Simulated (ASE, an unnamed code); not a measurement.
CoSi2, cell Co32Si64, brought to this temperature after a much hotter stage [in the CHGNet run: it was liquid; mean temperature 2004 K (target 2000 K); density 4.34 g/cm³, volume +14 % from the start crystal's; mean pressure -0.5 GPa against a target of 0], 2000 K. 6 frames were taken from MD with ASE with the machine-learned potential CHGNet 0.3.0 and computed both with PBE in the unnamed code and with the machine-learned potential CHGNet 0.3.0.

```
Property                                          Result
-----------------  -------------------------------------
plane-wave cutoff                                 420 eV
k-points                      one point, (1/4, 1/4, 1/4)
Fermi-Dirac width                               0.172 eV
spin               not polarised; no spin-orbit coupling
```

The cell was prepared with CHGNet: melt: 800 steps of 1.5 fs, 2720 K, NVT (Langevin); cool: 100 steps of 1.5 fs, 2720 to 2000 K, NVT (Langevin); cool: 130 steps of 2.0 fs, 2000 K, Langevin with a Berendsen-type barostat every 10 steps; settle: 400 steps of 2.0 fs, 2000 K, Langevin with a Berendsen-type barostat every 10 steps; hold: 300 steps, 2000 K, NVT (Langevin) at the mean cell. Atoms moved only 2.1 Å² (mean square) in the hot stage, so mixing may be incomplete. Local magnetic moments are left out. On the run's last frame a denser k-mesh moved the forces by 0.032 eV/Å rms, the static pressure by 0.01 GPa and the free energy by 0 meV/atom, which is about how far such values are converged.

**Question.** How well does the machine-learned potential reproduce the DFT forces, energies and pressure here?

**Answer.** 
```json
{
 "rms force component in DFT": "1.16 eV/Å",
 "rms force difference, CHGNet less DFT": "0.350 eV/Å",
 "relative_force_difference": "30 %",
 "slope of CHGNet against DFT forces": "0.92",
 "rms_difference_of_relative_energies": "4.7 meV/atom",
 "spread of DFT energies over the frames": "15.5 meV/atom",
 "static pressure, CHGNet less DFT": "-3.27 GPa",
 "force_difference_by_element": "Co 0.354, Si 0.348 eV/Å"
}
```
Forces are off by 30 % of their rms size. The potential was trained on another code's PBE and PBE+U relaxation paths of database crystals (MPtrj), so part of the difference is that of settings: a denser k-mesh moves the DFT forces of one frame by 0.032 eV/Å rms and its pressure by 0.01 GPa.
